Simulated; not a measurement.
Seebeck coefficient (μV/K, mean over directions) of n-type Al2O3 (R-3c) against carrier density, PBEsol, rigid bands. Computed gap 6.03 eV; densities at which minority carriers matter at this gap, or further valleys turn the trend, are left out. Conductivity mass 0.39 mₑ (harmonic mean over directions), N_c = 6.3e18 cm⁻³ at 300 K.

```
electron density  300 K       500 K
----------------  -----  ----------
1e16 cm⁻³          -766  (withheld)
1e17 cm⁻³          -567        -634
1e18 cm⁻³          -370  (withheld)
3e18 cm⁻³          -278        -343
1e19 cm⁻³          -183        -243
3e19 cm⁻³          -109        -160
1e20 cm⁻³           -54         -86
3e20 cm⁻³           -27  (withheld)
1e21 cm⁻³           -13         -22
```

Question: What belongs in the gaps?

Answer: 
- 1e16 cm⁻³, 500 K: -833
- 1e18 cm⁻³, 500 K: -436
- 3e20 cm⁻³, 500 K: -45

Rigid bands with a gap fixed in temperature, one relaxation time for all states, no polarons or phonon drag, and whether or not such doping can be reached. Spin-orbit coupling is left out.
